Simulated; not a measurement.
The parent structure is Nb in the bcc (W type) structure (space group Im-3m, No. 229; a = 3.271 Å).

Now apply this change: Ni takes the place of Nb on all its sites, then cell and atoms are relaxed.

Levels (PAW): PBEsol (420 eV, no spin-orbit coupling); r2SCAN (500 eV, scalar-relativistic without spin-orbit coupling).

The geometry is relaxed with PBEsol.

| Property | Result |
|---|---|
| PBEsol largest site moment | 0.55 μB |
| PBEsol pressure | 0.0 GPa |
| PBEsol magnetic state | ferromagnetic |

Predict the largest site moment, pressure and magnetic state from r2SCAN.

The largest site moment grows by 0.14 μB, from 0.55 μB to 0.69 μB; the pressure goes from zero to 2.6 GPa; the magnetic state stays ferromagnetic.

Other magnetic orders, which the real material may have, were not ruled out. Single points use the geometry relaxed with PBEsol. Their cutoffs differ, which shifts pressures a little. No phonon test of stability was made. For Ni in this form, whether it has been made was not checked. Seeded moments were not kept for Nb → Ni. Spin-polarised in the final run: PBEsol Ni and r2SCAN Ni; the other runs are not. This is not the structure that Ni has at room temperature and ambient pressure.
